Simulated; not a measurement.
Adsorption energy and surface dipole of O on the 1x1 (110) surface of NiAl (cut with top plane Al + Ni), one in a 1x1 cell, started at the site 'hollow Al-Al-Ni', worked from the runs' numbers; total energies count from the potentials' own zero.

Host crystal: NiAl, a metal or without a clear band gap (PBE).

These are PBE (plane waves to 420 eV, PAW) values and carry that method's errors.

Slab: 9 atoms, 6.3 Å thick at the start under the adsorbate (thin: gaps and levels are the slab's own); k 10x8x1, smearing 0.1 eV, dipole-corrected; 4 atoms held, the rest relaxed; held to the start's symmetry, so lower structures may exist; no spin (magnetic order not tried), no spin-orbit, no U, no dispersion correction. At the end it is bonded to 2 Al + Ni. In PBE it is, or lies within 0.03 eV of, the lowest of the starts that converged.

```csv
quantity,value
slab with the adsorbate,-26080.086 eV
"clean slab, same cell and mesh",-25511.804 eV
"reference, ½ O2(g)",-564.968 eV
area of the cell,11.83 Å²
change of the step from the bottom to the top vacuum level,0.904 eV
```

### Question
What is the adsorption energy against this reference?

### Answer
E(slab + adsorbate) − E(slab) − E(reference) = -3.31 eV, so in this state the adsorbate is more stable than in the reference, at a coverage of 8.45 a nm².

### Question
What dipole does adsorption add to the slab along the outward normal (Helmholtz relation, ε₀ = 0.005526 e/(V·Å))?

### Answer
p = −ε₀·A·ΔV = -0.059 e·Å = -0.28 D; its negative end points to the vacuum, which raises the vacuum level.
